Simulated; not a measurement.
Starting structure for the (321) surface of fcc Ag in its 1x1 cell, outermost plane spacing 0.55 Å in the ideal cut.

```yaml
crystal:
  lattice:
    - [5.08077, 0.00000, 0.00000]
    - [-1.69359, 6.33683, 0.00000]
    - [0.00000, 0.00000, 26.00000]
  atoms:
    - { symbol: Ag, position: [0.42857, 0.78571, 0.30811] }
    - { symbol: Ag, position: [0.85714, 0.57143, 0.32943] }
    - { symbol: Ag, position: [0.28571, 0.35714, 0.35075] }
    - { symbol: Ag, position: [0.71429, 0.14286, 0.37207] }
    - { symbol: Ag, position: [0.14286, 0.92857, 0.39339] }
    - { symbol: Ag, position: [0.57143, 0.71429, 0.41471] }
    - { symbol: Ag, position: [0.00000, 0.50000, 0.43604] }
    - { symbol: Ag, position: [0.42857, 0.28571, 0.45736] }
    - { symbol: Ag, position: [0.85714, 0.07143, 0.47868] }
    - { symbol: Ag, position: [0.28571, 0.85714, 0.50000] }
    - { symbol: Ag, position: [0.71429, 0.64286, 0.52132] }
    - { symbol: Ag, position: [0.14286, 0.42857, 0.54264] }
    - { symbol: Ag, position: [0.57143, 0.21429, 0.56396] }
    - { symbol: Ag, position: [0.00000, 0.00000, 0.58529] }
    - { symbol: Ag, position: [0.42857, 0.78571, 0.60661] }
    - { symbol: Ag, position: [0.85714, 0.57143, 0.62793] }
    - { symbol: Ag, position: [0.28571, 0.35714, 0.64925] }
    - { symbol: Ag, position: [0.71429, 0.14286, 0.67057] }
    - { symbol: Ag, position: [0.14286, 0.92857, 0.69189] }
```

Calculation: PBE (plane waves to 420 eV, PAW).

Model: 19-atom slab, 10.0 Å thick at the start (thin: gaps and levels are the slab's own), 8x6x1 mesh, Fermi-Dirac 0.1 eV, dipole correction, all atoms relaxed; start symmetry kept, larger cells not searched; no spin, no spin-orbit, no U.

Q: Which atoms move most when this structure relaxes, how far, and what energy is gained?

A: the energy falls by 0.11 eV. Moves over a fifth of the largest (Å, atoms counted from 1):

```tsv
atom	Δx	Δy	Δz
Ag1	0.00	-0.04	0.17
Ag19	0.00	0.04	-0.17
Ag2	0.00	0.01	0.08
Ag18	0.00	-0.01	-0.08
Ag5	-0.02	0.06	-0.03
Ag15	0.02	-0.06	0.03
Ag6	0.01	0.03	0.04
Ag14	-0.01	-0.03	-0.04
Ag4	0.00	0.02	-0.03
Ag16	0.00	-0.02	0.03
```

Path of the relaxation:

| step | E − E_final (eV) | largest force component (eV/Å) |
|---|---|---|
| 1 | 0.111 | 0.448 |
| 2 | 0.003 | 0.033 |
| 3 | 0.000 | 0.021 |
| 4 | 0.000 | 0.005 |
